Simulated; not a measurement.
# Si under a change: Mn on a Si site, symmetric start

Start from a 24-atom supercell of Si in the diamond structure (space group Fd-3m, No. 227; a = 5.434 Å) at its relaxed geometry.

The change: a neutral Mn on a Si site, symmetric start, atoms relaxed at fixed cell.

Calculations: PBEsol/PAW, no spin-orbit coupling. Settings: 4×3×4 k-points, 0.01 eV Fermi–Dirac smearing.

```json
{
  "pressure": "0.0 GPa (base 0.0 GPa)",
  "gap_of_the_supercell": "zero (base 0.58 eV)",
  "total_moment_of_the_cell": "2.9 μB",
  "energy_gained_by_relaxation": "0.01 eV",
  "largest_displacement_of_a_host_atom_from_its_site_in_the_perfect_cell": "0.03 Å"
}
```

The magnetic state is the one reached from the starting moments; the real material's order can differ, and small cells can't hold many antiferromagnetic ones. In so small a cell the defect repeats every few ångströms: this is an ordered compound, not a dilute defect. The base gap of 0.58 eV is read on the supercell's coarse k-mesh, which misses silicon's conduction-band minimum; the primitive cell gives 0.47 eV at the same level. A case with no gap was solved on a k-mesh chosen for an insulator, which is coarse for it. The defect started on the symmetric site and kept its symmetry, so it may sit on a saddle. The defect cell is spin-polarised and ends with 2.9 μB.
